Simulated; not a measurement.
**ZnS: response to strain**

Take ZnS in the zinc blende structure (space group F-43m, No. 216; a = 5.4435 Å) as the base. Axes: x, y, z lie along the cube axes.

Strains are applied to the cell and any free atomic positions relax; under biaxial strain the out-of-plane vector relaxes too; under stress the whole cell relaxes.

Calculations: PBE, without spin-orbit coupling, earlier PAW set.

Notes on the quantities. energy relative to the base: free energy F; pressure: mean of the normal stresses, compression positive.

| change | energy relative to the base | volume per atom | pressure | space group |
|---|---|---|---|---|
| base | 0 meV/atom | 20.16 Å³ | 0.01 GPa | F-43m (No. 216) |
| biaxial strain −0.83 %, plane normal [001], relaxed out of plane | +0.8 meV/atom | 20.02 Å³ | 0.50 GPa | I-4m2 (No. 119) |
| biaxial strain −4.52 %, plane normal [110], relaxed out of plane | +36 meV/atom | (withheld) | 4.26 GPa | Imm2 (No. 44) |
| biaxial strain +1.49 %, plane normal [111], relaxed out of plane | +4.0 meV/atom | 20.59 Å³ | -1.39 GPa | R3m (No. 160) |
| isotropic strain −5.42 % | +140 meV/atom | 17.06 Å³ | (withheld) | F-43m (No. 216) |
| uniaxial strain ε_zz = −0.18 % | 0.0 meV/atom | 20.13 Å³ | 0.13 GPa | I-4m2 (No. 119) |
| tensor shear ε_xz = −0.79 % | +0.7 meV/atom | 20.16 Å³ | 0.01 GPa | Imm2 (No. 44) |
| tensor shear ε_xy = −1.38 % | +2.2 meV/atom | 20.16 Å³ | 0.02 GPa | Imm2 (No. 44) |
| tensor shear ε_xz = +0.48 % | +0.3 meV/atom | 20.16 Å³ | 0.01 GPa | Imm2 (No. 44) |
| uniaxial stress, 0.5 GPa tension along x | +0.3 meV/atom | 20.21 Å³ | – | I-4m2 (No. 119) |

Problem. Complete the table.

Solution. 
- biaxial strain −4.52 %, plane normal [110], relaxed out of plane, volume per atom: 19.06 Å³
- isotropic strain −5.42 %, pressure: 16.86 GPa

Stability under load was not tested beyond the relaxation.
